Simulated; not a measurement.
Consider Bi$_{2}$Se$_{3}$ in the Bi2Te3 type structure (space group R-3m, No. 166; a = 4.144 Å, c = 28.445 Å (hexagonal axes)). Axes: x lies along a and z along c of the hexagonal cell.

(Cell as relaxed with PBE-D3(BJ).)

Levels (PAW, earlier PAW set): PBE-D3(BJ) (420 eV, without spin-orbit coupling); r2SCAN+rVV10 (500 eV, scalar-relativistic without spin-orbit coupling).

Each level relaxes its own structure.

| base | PBE-D3(BJ) | r2SCAN+rVV10 |
|---|---|---|
| volume per atom | 28.21 Å³ | 29.03 Å³ |
| lattice parameter a | 4.144 Å | 4.145 Å |
| band gap | 0.16 eV | 0.60 eV |

One thing is altered: compressive biaxial strain of 1.95 % in the plane normal to [001], as in epitaxy on a mismatched substrate; the out-of-plane cell vector and the atoms relax.

| quantity | PBE-D3(BJ) | r2SCAN+rVV10 |
|---|---|---|
| volume per atom | 27.69 Å³ | … |
| band gap | 0.27 eV | … |
| mean in-plane stress (compression positive) | +1.7 GPa | … |

Q: Given the PBE-D3(BJ) results, estimate those of r2SCAN+rVV10.

A: 
- volume per atom, r2SCAN+rVV10: 28.50 Å³
- band gap, r2SCAN+rVV10: 0.74 eV
- mean in-plane stress (compression positive), r2SCAN+rVV10: +1.8 GPa

PBE-D3(BJ)'s volume per atom lies 0.804 Å³ below r2SCAN+rVV10's (2.8 %); PBE-D3(BJ)'s band gap lies 0.47 eV below r2SCAN+rVV10's; PBE-D3(BJ)'s in-plane stress lies 0.1 GPa below r2SCAN+rVV10's. Neither level is exact; r2SCAN+rVV10 is the comparison here, not a measurement.

Bi2Se3 is a narrow-gap topological insulator, whose band edges at Γ are inverted by spin-orbit coupling. These gaps leave that coupling out, so neither they nor their change under strain should be read as the real material's. Whether these cells are dynamically stable was not tested.
